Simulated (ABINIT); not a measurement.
ABINIT run on HfO2 (P4_2/nmc, 6 atoms in the cell): self-consistent single point.

Level of theory: PBEsol, norm-conserving pseudopotentials (PseudoDojo nc-sr-04 PBEsol standard) (plane waves; ABINIT).

```
CELL_PARAMETERS angstrom
      3.53525     0.00000     0.00000
      0.00000     3.53525     0.00000
      0.00000     0.00000     5.13876
ATOMIC_POSITIONS crystal
  Hf 0.50000 0.50000 0.50000
  Hf 0.00000 0.00000 0.00000
  O  0.00000 0.50000 0.69721
  O  0.00000 0.50000 0.19721
  O  0.50000 0.00000 0.80279
  O  0.50000 0.00000 0.30279
```

Reference input (self-consistent single point, DFT, PBEsol, plane waves, norm-conserving pseudopotentials (PseudoDojo nc-sr-04 PBEsol standard)): pseudos = [Hf.upf, O.upf]; ecut = 42 Ha; occopt = 7; tsmear = 0.00073499 Ha; ngkpt = 5 5 3; nshiftk = 1; shiftk = 0 0 0; potentials = PseudoDojo nc-sr-04 PBEsol standard; nband = 31; kptopt = 1; nstep = 50; tolvrs = 1e-12. This run's input differs from it in these lines:

```diff
@@ -19,3 +19,3 @@
          3.3403261962    0.0000000000    2.9403479748
-ecut 42 Ha
+ecut 29 Ha
 occopt 7
```

Log, with long lists cut:

```
--- !BeginCycle
solver: {iscf: 7, nstep: 50, nline: 4, wfoptalg: 0, }
tolerances: {tolvrs: 1.00E-12, }
...

     iter   Etot(hartree)      deltaE(h)  residm     vres2
 ETOT  1  -178.59653899269    -1.786E+02 1.917E-01 1.074E+03
 ETOT  2  -178.23021224298     3.663E-01 8.009E-02 1.761E+03
 ETOT  3  -179.13035109903    -9.001E-01 1.166E-02 2.051E+01
 ETOT  4  -179.13941974989    -9.069E-03 4.621E-03 9.281E-01
 ETOT  5  -179.13971601086    -2.963E-04 9.746E-04 3.085E-02
   [... 3 lines left out ...]
 ETOT  9  -179.13973454179    -2.582E-10 6.548E-04 1.584E-07
 ETOT 10  -179.13973454182    -3.448E-11 1.273E-03 2.452E-09
 ETOT 11  -179.13973454182     4.320E-12 2.466E-04 4.636E-12
 ETOT 12  -179.13973454182    -3.411E-12 4.431E-04 1.676E-13
 At SCF step   12       vres2   =  1.68E-13 < tolvrs=  1.00E-12 =>converged.

 Cartesian components of stress tensor (hartree/bohr^3)
  sigma(1 1)=  2.66488174E-04  sigma(3 2)=  0.00000000E+00
  sigma(2 2)=  2.66488174E-04  sigma(3 1)=  0.00000000E+00
  sigma(3 3)=  2.98489319E-04  sigma(2 1)=  0.00000000E+00

 ----iterations are completed or convergence reached----

 reduced coordinates (array xred) for    6 atoms
       0.500000000000      0.500000000000      0.500000000000
       0.000000000000      0.000000000000      0.000000000000
       0.000000000000      0.500000000000      0.697210000003
       0.000000000000      0.500000000000      0.197210000003
       0.500000000000      0.000000000000      0.802789999997
       0.500000000000      0.000000000000      0.302789999997
 cartesian forces (eV/Angstrom) at end:
   [... lines left out ...]
 Fermi (or HOMO) energy (hartree) =   0.31319   Average Vxc (hartree)=  -0.46012
   [... lines left out ...]
total_energy        : -1.79139734541819E+02
total_energy_eV     : -4.87464008119594E+03
band_energy         : -1.54599762596351E+01
...

-Cartesian components of stress tensor (GPa)         [Pressure= -8.1542E+00 GPa]
- sigma(1 1)=  7.84035145E+00  sigma(3 2)=  0.00000000E+00
- sigma(2 2)=  7.84035145E+00  sigma(3 1)=  0.00000000E+00
- sigma(3 3)=  8.78185748E+00  sigma(2 1)=  0.00000000E+00

 Calculation completed.
```

The run converged in 12 iterations. Against the reference run the free energy goes up by 116 meV/atom, the pressure goes from 3.71 to -8.15 GPa, the largest force goes from 0.107 to 0.116 eV/Å and the gap on the mesh moves little (4.758 to 4.760 eV).

The starting cell comes from a database of computed structures (which also holds hypothetical and non-ambient phases and stackings), without a prior relaxation at this level. Its lattice was rescaled by a random factor within 2.5 % of one. Spin-orbit coupling is off. At the lowered cutoff the pressure carries the error of an incomplete plane-wave basis.

Cost on one core of a shared machine: roughly 2 min.
